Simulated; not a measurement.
Consider a 16-atom cell of (Si,Ge) started in the hexagonal diamond (lonsdaleite) structure, site fractions Si 0.750, Ge 0.250, short-range order 0.00 among the nearest mixed sites of the first mixed sublattice (0 is random, a negative value favours unlike neighbours), space group Cm at the end. Its start:

```yaml
crystal:
  lattice:
    - [-3.90041, 0.00174, -6.44905]
    - [3.90041, 0.00174, -6.44905]
    - [3.90041, -6.75773, 0.00183]
  atoms:
    - { symbol: Ge, position: [0.30234, 0.63061, 0.16489] }
    - { symbol: Ge, position: [0.79550, 0.13745, 0.16489] }
    - { symbol: Si, position: [0.30263, 0.63063, 0.67200] }
    - { symbol: Ge, position: [0.80166, 0.13421, 0.66744] }
    - { symbol: Si, position: [0.70395, 0.36903, 0.33493] }
    - { symbol: Ge, position: [0.20221, 0.86489, 0.33732] }
    - { symbol: Si, position: [0.69580, 0.37177, 0.83084] }
    - { symbol: Si, position: [0.20261, 0.86495, 0.83084] }
    - { symbol: Si, position: [0.88679, 0.55250, 0.33429] }
    - { symbol: Si, position: [0.38819, 0.05429, 0.33390] }
    - { symbol: Si, position: [0.88350, 0.55251, 0.83175] }
    - { symbol: Si, position: [0.38426, 0.05176, 0.83175] }
    - { symbol: Si, position: [0.11049, 0.44609, 0.16493] }
    - { symbol: Si, position: [0.61102, 0.94556, 0.16493] }
    - { symbol: Si, position: [0.11546, 0.44740, 0.66807] }
    - { symbol: Si, position: [0.61357, 0.94634, 0.66723] }
```

The mixing enthalpy is taken against the end members in the hexagonal diamond (lonsdaleite) type (which need not be the stable form of every end member), relaxed in the same cell and mesh.

Levels used, each named beside its values: PBE (plane waves to 420 eV, PAW); PBE with spin-orbit coupling (plane waves to 420 eV, PAW); HSE06 (plane waves to 420 eV, PAW). Geometries and values that name no level are of the first. Values not marked SOC have no spin–orbit coupling; PBE gaps are too small against experiment. Its k-point mesh 4×4×4, Fermi–Dirac width 0.01 eV. HSE06 ran on meshes of its own (3×3×3); its edges and gaps are taken over the mesh and over extra points off it, mostly where PBE has its edges.

```json
[
 {"end member": "Si", "weight": "0.750", "volume per atom (Å³)": "20.44"},
 {"end member": "Ge", "weight": "0.250", "volume per atom (Å³)": "23.87"}
]
```

Task: Predict the alloy's volume, bond lengths, mixing enthalpy and gap.

Result: The volume per atom comes out as 21.16 Å³ and the Si–Si bonds (within 1.22 times the sum of covalent radii) is 2.380 Å on average, from 2.358 to 2.396 (18). The Ge–Si bonds (within 1.22 times the sum of covalent radii) comes out as 2.410 Å on average, from 2.393 to 2.432 (12), the Ge–Ge bonds (within 1.22 times the sum of covalent radii) is 2.448 Å on average, from 2.448 to 2.448 (2) and the mixing enthalpy per site of the mixed sublattice comes out as 13 meV. The departure of the mean lattice parameter from Vegard's line is -0.2 % and the PBE gap over the mesh and listed points off it comes out as 0.35 eV. The HSE06 gap (3×3×3 mesh) comes out as 0.89 eV. The PBE+SOC gap over the mesh and listed points off it comes out as 0.31 eV.
